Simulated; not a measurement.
Structure of amorphous IGZO (In$_{10}$Ga$_{10}$Zn$_{5}$O$_{35}$) (periodic cell):

```xyz
60
Lattice="9.2602 0.0000 0.0000 0.0000 9.2602 0.0000 0.0000 0.0000 9.2602" Properties=species:S:1:pos:R:3 pbc="T T T"
In     2.2952     6.1453     4.5339
In     8.4212     7.4994     4.3625
In     1.5493     0.7556     5.7198
In     7.7245     8.9746     0.7626
In     8.9007     3.9725     5.2855
In     7.4229     0.2281     6.7301
In     6.0884     1.9287     3.2958
In     5.8096     5.3778     3.8743
In     0.3031     6.1274     7.9361
In     8.8246     2.7423     8.4243
Ga     1.7341     9.2146     8.7695
Ga     4.7903     8.4654     4.6524
Ga     2.8570     3.8888     7.4103
Ga     4.8097     3.5803     0.4334
Ga     1.6807     4.3147     1.4158
Ga     5.9915     3.2004     6.2722
Ga     4.3856     0.2135     1.3600
Ga     1.5079     7.4531     1.7399
Ga     9.0593     2.1575     2.8287
Ga     6.6308     6.1012     7.5267
Zn     4.1968     1.1158     7.2416
Zn     3.5225     7.0910     7.1924
Zn     4.8022     6.6699     0.9093
Zn     3.0574     3.1264     4.3623
Zn     7.6545     5.3242     1.3247
O      5.1436     2.0542     1.3913
O      6.6558     5.0499     5.9450
O      6.4766     7.9634     5.3405
O      4.8639     3.3826     7.8002
O      7.7494     4.9012     8.7023
O      0.2387     5.9517     5.5186
O      2.3863     4.5103     3.1242
O      5.8594     8.3196     1.1798
O      3.2589     7.8105     1.3610
O      7.3731     1.1945     8.6485
O      0.7377     5.8921     0.9771
O      2.9926     4.0445     0.1208
O      3.1624     5.3386     6.2546
O      8.9670     9.2012     5.3714
O      7.7756     3.4073     3.5071
O      7.4865     6.2911     2.9558
O      3.4489     0.6737     8.9708
O      5.6874     1.2784     6.0218
O      7.8458     2.6739     6.4781
O      1.1864     7.6079     3.5370
O      5.0060     6.5076     8.2119
O      2.9197     2.3811     6.2003
O      1.0495     2.3214     4.2333
O      0.8212     1.1185     7.6918
O      7.8598     7.5324     7.9186
O      7.8271     0.7780     2.6594
O      3.3829     8.7361     5.9381
O      4.4918     0.5012     3.3378
O      0.3843     2.9527     1.2251
O      5.5604     4.9367     1.5269
O      4.2704     6.7701     3.9843
O      0.5754     8.8846     0.9607
O      0.9214     4.1173     7.4727
O      1.7951     7.5514     7.9299
O      5.0670     3.4479     4.4529
```

Calculation: PBE, scalar-relativistic without spin-orbit coupling (plane waves to 420 eV, PAW).

The cell was made by melting and quenching with the CHGNet potential and then relaxed with DFT. O atoms were pushed apart under 1.9 Å during the dynamics, to hinder bonds among them. The hot cell started wider than the set density and was brought back towards it in steps. It is the lowest in DFT energy of 2 quenches. It is a model cell: composition and starting density were chosen by hand, and all elements were melted together. No dispersion term was used. A short ab initio anneal came between quench and relaxation. Its density started from a set value of 5.74 and ended at 5.71 g/cm³. The quench (nominally 84 K/ps over its main leg) was far faster than any real one, so the model tends to hold more defects than a real film. Values belong to this one cell and scatter from quench to quench. The volume was free in the relaxation, at fixed shape. Stress components on the final sampling reach 1.4 GPa.

Bonds are counted up to In-In 3.12 Å, In-Ga 2.90 Å, In-Zn 2.90 Å, In-O 2.68 Å, Ga-Ga 2.68 Å, Ga-Zn 2.68 Å, Ga-O 2.26 Å, Zn-Zn 2.68 Å, Zn-O 2.26 Å, O-O 1.58 Å. Two cations that share two anions don't count as bonded, nor two that share one unless they lie closer than In-In 3.04 Å, In-Ga 2.82 Å, In-Zn 2.82 Å, Ga-Ga 2.61 Å, Ga-Zn 2.61 Å, Zn-Zn 2.61 Å.

Question: Give the coordination numbers, mean bond lengths and angles.

Answer: 
| Quantity | Value |
|---|---|
| Mean coordination of In by anions | 5.40 (6 with 5, 4 with 6) |
| Mean coordination of Ga by anions | 4.30 (7 with 4, 3 with 5) |
| Mean coordination of Zn by anions | 3.80 (1 with 3, 4 with 4) |
| Mean coordination of O | 3.31 (24 with 3, 11 with 4) |
| Mean In-O bond | 2.209 Å (spread 0.137 Å, 54 counted) |
| Mean Ga-O bond | 1.913 Å (spread 0.063 Å, 43 counted) |
| Mean Zn-O bond | 2.009 Å (spread 0.092 Å, 19 counted) |
| Bond angle at In | mean 105.2°, spread 28.6° |
| Bond angle at Ga | mean 108.1°, spread 17.9° |
| Bond angle at Zn | mean 109.7°, spread 24.0° |
| Bond angle at O | mean 112.5°, spread 14.3° |

Question: List the pairs of like atoms that count as bonded by the rules above.

Answer: There are none by these rules.
